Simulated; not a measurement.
We consider antifluorite Li₂Te, described by HSE06-D3(BJ) (PAW).

Excerpt of the program's output:

```
WARN output.stress: scf.exx.energy_threshold = 1e-6 eV is looser than the 3e-8 eV advised for a stress under a hybrid functional (1e-8 eV for each atom of the …
Crystal: 3 atoms, lattice volume = 61.953 Å³
Basis set: ecut = 460 eV, 1411 PW (Γ), exchange–correlation on 64×64×64 points (8 copies of the dense FFT grid, shifted against one another)
Bands: 15, of which v1, the nominal top of the filled ones, is band 11 counted from 1 (10 counted from 0)
Symmetry: 48 space group operations
Space group: Fm-3m (ITA 225), of the structure as read, at distance tolerance 4.0e-5 Å
k-points: 29 of 512
SCF iter   1: F=—  HF=-7393.518170 eV  |F-HF|=—  |Δ(HF+E_count)|=         —  Δρ=8.75e-4  dr2=9.43e-4
SCF iter   2: F=-7393.518347 eV  HF=-7393.518297 eV  |F-HF|=5.01e-5  |Δ(HF+E_count)|=   1.26e-4  Δρ=3.09e-4  dr2=5.53e-5
Crystal: 3 atoms, lattice volume = 61.953 Å³
Initial density: handed on by an earlier stage of this run
  ...
Crystal: 3 atoms, lattice volume = 61.953 Å³
SCF iter   5: F=—  HF=-7398.388852 eV  |F-HF|=—  |Δ(HF+E_count)|=   3.44e-8  Δρ=1.39e-6  dr2=3.59e-9
SCF iter   6: F=-7398.388852 eV  HF=-7398.388852 eV  |F-HF|=1.18e-11  |Δ(HF+E_count)|=   1.28e-9  Δρ=2.25e-7  dr2=2.02e-10
SCF 3 converged in 6 iterations: F = -7398.388852 eV  dr2 = 2.02e-10
Free energy (F): -7398.388852 eV
Internal energy: -7398.388852 eV  (E = F + TS)
E sigma→0 (E₀):  -7398.388852 eV
Fermi energy:    5.740208 eV
--- Forces (eV/Å), atoms counted from 1 ---
  atom   1  Li     0.00000000     0.00000000    -0.00000000
  atom   2  Li     0.00000000    -0.00000000    -0.00000000
  atom   3  Te    -0.00000000     0.00000000     0.00000000
--- Stress (GPa, compression-positive) ---
       -0.002315       0.000000       0.000000
       -0.000000      -0.002315       0.000000
        0.000000       0.000000      -0.002315
  P = ⅓ Tr σ = -0.0023 GPa (-0.023 kbar)
```

Question: Write an input file that could have produced this run (the log leaves some choices open).

Answer: Several could match; the one computed here: 
Input:
```yaml
crystal:
  lattice:
    - [0.0, 3.1405875116, 3.1405875116]
    - [3.1405875116, 0.0, 3.1405875116]
    - [3.1405875116, 3.1405875116, 0.0]
  atoms:
    - { symbol: Li, position: [0.25, 0.25, 0.25] }
    - { symbol: Li, position: [0.75, 0.75, 0.75] }
    - { symbol: Te, position: [0.0, 0.0, 0.0] }
basis:
  ecutwfc: 460
  ecutrho_ratio: 4
  xc_grid: 2
kpoints:
  mp_grid: { grid: [8, 8, 8] }
hamiltonian:
  xc: hse06
  dispersion: d3bj
  pseudopotentials: { kind: paw }
scf:
  occupations: { method: fermi_dirac, width: 0.01 }
  convergence: { dr2_threshold: 0.0000000003 }
output:
  forces: true
  stress: true
  eigenvalues: true
```

The PAW data were made under PBE.

Computing time: roughly 110 core-seconds.
